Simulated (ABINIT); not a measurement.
**ABINIT run on CsLi₂Cl₃ (Immm, 6 atoms in the cell): self-consistent single point**

Method: LDA (PW92), norm-conserving pseudopotentials (PseudoDojo nc-sr-04 LDA standard) (plane waves; ABINIT).

This input was run:

```
# CsLi2Cl3, PseudoDojo nc-sr-04 LDA standard
pp_dirpath "./"
pseudos "Cs.upf, Li.upf, Cl.upf"
acell 7.0514945774 7.0514945774 7.0514945774 Angstrom
rprim
        -0.3225124795    0.3683431890    0.8719569919
         0.3225124795   -0.3683431890    0.8719569919
         0.3225124795    0.3683431890   -0.8719569919
natom 6
ntypat 3
znucl 55 3 17
typat 1 2 2 3 3 3
xcart
        -0.0000000000    0.0000000000   11.6191700499
        -0.0000000000    0.0000000000   18.7705368322
        -0.0000000000    0.0000000000    4.4678032676
         4.2976057040    0.0000000000    6.2729575265
        -0.0000000000    4.9083179443    5.3462125233
         0.0000000000    0.0000000000    0.0000000000
ecut 37
ixc 7
occopt 1
nband 22
kptopt 1
ngkpt 6 6 6
nshiftk 1
shiftk 0.5 0.5 0.5
nstep 80
tolvrs 1.0e-10
diemac 6
prtwf 0
prtden 0
enunit 2
```

The program printed (abridged):

```
 Symmetries : space group Im m m (# 71); Bravais oI (body-center ortho.)

 -outvars: echo values of preprocessed input variables --------
            acell      1.3325393579E+01  1.3325393579E+01  1.3325393579E+01 Bohr
           diemac      6.00000000E+00
             ecut      3.70000000E+01 Hartree
           enunit           2
              ixc           7
         kptrlatt        6    0    0      0    6    0      0    0    6
          kptrlen      5.15712687E+01
            natom           6
            nband          22
            ngfft          75      75      75
             nkpt          45
            nstep          80
             nsym           8
           ntypat           3
            rprim     -3.2251247950E-01  3.6834318900E-01  8.7195699190E-01
                       3.2251247950E-01 -3.6834318900E-01  8.7195699190E-01
                       3.2251247950E-01  3.6834318900E-01 -8.7195699190E-01
           shiftk      5.00000000E-01  5.00000000E-01  5.00000000E-01
          spgroup          71
           tolvrs      1.00000000E-10
            typat      1  2  2  3  3  3
             xred      4.9999999781E-01  4.9999999781E-01  0.0000000000E+00
                       8.0773999646E-01  8.0773999646E-01  0.0000000000E+00
                       1.9225999916E-01  1.9225999916E-01  0.0000000000E+00
                       2.6993999772E-01  7.6993999772E-01  5.0000000000E-01
                       7.3005999789E-01  2.3005999789E-01  5.0000000000E-01
                      -2.1932028971E-09 -2.1932028971E-09  0.0000000000E+00
            znucl       55.00000    3.00000   17.00000

== DATASET  1 ==================================================================

 Exchange-correlation functional for the present dataset will be:
  LDA: Perdew-Wang 92 LSD fit to Ceperley-Alder data - ixc=7
 Citation for XC functional:
  J.P.Perdew and Y.Wang, PRB 45, 13244 (1992)

 Real(R)+Recip(G) space primitive vectors, cartesian coordinates (Bohr,Bohr^-1):
 R(1)= -4.2976057  4.9083180 11.6191701  G(1)=  0.0000000  0.1018679  0.0430323
 R(2)=  4.2976057 -4.9083180 11.6191701  G(2)=  0.1163439  0.0000000  0.0430323
 R(3)=  4.2976057  4.9083180-11.6191701  G(3)=  0.1163439  0.1018679  0.0000000
 Unit cell volume ucvol=  9.8037981E+02 bohr^3
 Angles (23,13,12)=  1.42370126E+02  1.36773053E+02  5.86262857E+01 degrees

 getcut: wavevector=  0.0000  0.0000  0.0000  ngfft=  75  75  75
         ecut(hartree)=     37.000   => boxcut(ratio)=   2.02827

12 -1012 3 -1 2328                            pspcod,pspxc,lmax,lloc,mmax
     nproj     2     2     2     2

12 -1012 1 -1 1944                            pspcod,pspxc,lmax,lloc,mmax
     nproj     2     2     0     0

12 -1012 2 -1 1016                            pspcod,pspxc,lmax,lloc,mmax
     nproj     2     2     2     0

   1.92854139E+03                                ecore*ucvol(ha*bohr**3)

_setup2: Arith. and geom. avg. npw (full set) are   10539.241   10539.234

--- !BeginCycle
solver: {iscf: 7, nstep: 80, nline: 4, wfoptalg: 0, }
tolerances: {tolvrs: 1.00E-10, }
...

     iter   Etot(hartree)      deltaE(h)  residm     vres2
 ETOT  1  -87.236036277115    -8.724E+01 3.828E-02 6.485E+02
 ETOT  2  -87.285401901633    -4.937E-02 6.139E-03 7.089E+01
 ETOT  3  -87.290761626161    -5.360E-03 1.813E-03 1.423E+01
 ETOT  4  -87.291070685781    -3.091E-04 2.204E-03 4.472E-01
 ETOT  5  -87.291076011272    -5.325E-06 7.517E-04 1.539E-02
 ETOT  6  -87.291077184416    -1.173E-06 7.132E-04 6.757E-03
   [... 2 lines left out ...]
 ETOT  9  -87.291077351015    -3.119E-10 2.391E-04 1.425E-06
 ETOT 10  -87.291077351122    -1.075E-10 1.423E-04 4.814E-08
 ETOT 11  -87.291077351127    -4.960E-12 7.290E-05 2.450E-09
 ETOT 12  -87.291077351124     3.226E-12 4.023E-05 1.686E-10
 ETOT 13  -87.291077351124    -1.421E-13 2.070E-05 7.967E-12

 At SCF step   13       vres2   =  7.97E-12 < tolvrs=  1.00E-10 =>converged.

 Cartesian components of stress tensor (hartree/bohr^3)
  sigma(1 1)=  8.27755012E-05  sigma(3 2)=  0.00000000E+00
  sigma(2 2)=  8.21950745E-05  sigma(3 1)=  0.00000000E+00
  sigma(3 3)=  6.48456395E-05  sigma(2 1)=  0.00000000E+00

 ----iterations are completed or convergence reached----

 reduced coordinates (array xred) for    6 atoms
       0.499999997807      0.499999997807      0.000000000000
       0.807739996456      0.807739996456      0.000000000000
       0.192259999157      0.192259999157      0.000000000000
       0.269939997720      0.769939997720      0.500000000000
       0.730059997894      0.230059997894      0.500000000000
      -0.000000002193     -0.000000002193      0.000000000000
 cartesian forces (eV/Angstrom) at end:
    1      0.00000000000000     0.00000000000000     0.00000000000000
    2     -0.00000000000000     0.00000000000000     0.00674793109002
    3      0.00000000000000     0.00000000000000    -0.00674793109002
    4     -0.00000000000000    -0.00000000000000     0.01816265127912
    5      0.00000000000000     0.00000000000000    -0.01816265127912
    6      0.00000000000000     0.00000000000000    -0.00000000000000
 frms,max,avg= 6.4585557E-03 1.8162651E-02   0.000E+00  0.000E+00  0.000E+00 e/A
 length scales= 13.325393578814 13.325393578814 13.325393578814 bohr
              =  7.051494577400  7.051494577400  7.051494577400 angstroms
 Fermi (or HOMO) energy (hartree) =   0.00821   Average Vxc (hartree)=  -0.32183
 Eigenvalues (hartree) for nkpt=  45  k points:
 kpt#   1, nband= 22, wtk=  0.03704, kpt=  0.0833  0.0833  0.0833 (reduced coord)
  -1.55502   -1.55498   -0.69254   -0.46688   -0.45292   -0.44904   -0.21244   -0.20936
  -0.20319   -0.07826   -0.06030   -0.05408   -0.03543   -0.02641   -0.02400   -0.01212
  -0.00849    0.00391    0.21960    0.24942    0.26260    0.27863
 prteigrs : prtvol=0 or 1, do not print more k-points.

 Fermi (or HOMO) energy (eV) =   0.22330   Average Vxc (eV)=  -8.75733
 Eigenvalues (   eV  ) for nkpt=  45  k points:
 kpt#   1, nband= 22, wtk=  0.03704, kpt=  0.0833  0.0833  0.0833 (reduced coord)
 -42.31429  -42.31306  -18.84499  -12.70444  -12.32470  -12.21894   -5.78089   -5.69686
  -5.52903   -2.12944   -1.64083   -1.47161   -0.96399   -0.71868   -0.65306   -0.32988
  -0.23092    0.10633    5.97562    6.78700    7.14559    7.58179
 prteigrs : prtvol=0 or 1, do not print more k-points.

--- !EnergyTerms
comment             : Components of total free energy in Hartree
kinetic             :  3.21370533155759E+01
hartree             :  1.39930480836838E+01
xc                  : -2.35163764544602E+01
Ewald energy        : -6.03041629006881E+01
psp_core            :  1.96713699371839E+00
local_psp           : -5.27634835643843E+01
non_local_psp       :  1.19570717543050E+00
total_energy        : -8.72910773511240E+01
total_energy_eV     : -2.37531101335439E+03
band_energy         : -1.22084041983461E+01
...

-Cartesian components of stress tensor (GPa)         [Pressure= -2.2538E+00 GPa]
- sigma(1 1)=  2.43533891E+00  sigma(3 2)=  0.00000000E+00
- sigma(2 2)=  2.41826217E+00  sigma(3 1)=  0.00000000E+00
- sigma(3 3)=  1.90782426E+00  sigma(2 1)=  0.00000000E+00

 Calculation completed.
```

The run converged in 13 iterations.

The starting cell comes from a database of computed structures (which also holds hypothetical and non-ambient phases and stackings), without a prior relaxation at this level.

Cost on one core of a shared machine: roughly 10 min.
